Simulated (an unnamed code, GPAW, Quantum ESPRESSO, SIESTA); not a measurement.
One structure in several programs: Cd3Pt (I4/mmm, 4 atoms in the cell)

Self-consistent single point.

```yaml
crystal:
  lattice:
    - [-2.07600, 2.07600, 4.31568]
    - [2.07600, -2.07600, 4.31568]
    - [2.07600, 2.07600, -4.31568]
  atoms:
    - { symbol: Cd, position: [0.75000, 0.25000, 0.50000] }
    - { symbol: Cd, position: [0.25000, 0.75000, 0.50000] }
    - { symbol: Cd, position: [0.50000, 0.50000, 0.00000] }
    - { symbol: Pt, position: [0.00000, 0.00000, 0.00000] }
```

Shared settings, as the unnamed code writes them: kpoints.mp_grid.grid = 3 3 3; scf.occupations.method = fermi_dirac; scf.occupations.width = 0.1 eV. Potentials and cutoffs stand in the table.

```tsv
code	model	pressure (GPa)	cutoff
Quantum ESPRESSO	LDA (PZ), GBRV 1.5 ultrasoft (LDA) pseudopotentials	-7.40	40 Ry
SIESTA	LDA PW92, numerical atomic orbitals DZP, PseudoDojo LDA standard norm-conserving potentials (rewritten from UPF to PSML)	-11.91	grid 350 Ry
unnamed code	LDA (PW92), PAW files made with PBE	-7.23	420 eV
GPAW	LDA (Perdew-Wang 92), GPAW PAW datasets LDA (gpaw-data 1.0.1)	-7.64	600 eV
```

On the unnamed code's run: spin-orbit coupling is off. Spin polarisation is off.

The spread over the programs that give each value: pressure within 4.68 GPa.

SIESTA uses small atom-centred bases, whose incompleteness enters pressures, forces and empty levels differently from a plane-wave cutoff. The unnamed code's pressure is given at a fixed set of plane waves, as the other plane-wave codes print theirs. The same LDA comes in different parametrisations, which differ slightly. In the pressure, SIESTA (by 4.51) lies more than 1 GPa from the median of the plane-wave programs.

On the base mesh (9 9 9) the same programs gave: the unnamed code pressure -7.43 GPa; Quantum ESPRESSO pressure -7.62 GPa; GPAW pressure -7.86 GPa; SIESTA pressure -12.05 GPa.

The starting cell comes from a database of computed structures (which also holds hypothetical and non-ambient phases and stackings), without a prior relaxation at this level.

Left out of this page: CP2K (on another mesh); Elk and FLEUR (not drawn, or without a comparable value).

Keys are those of the unnamed code.
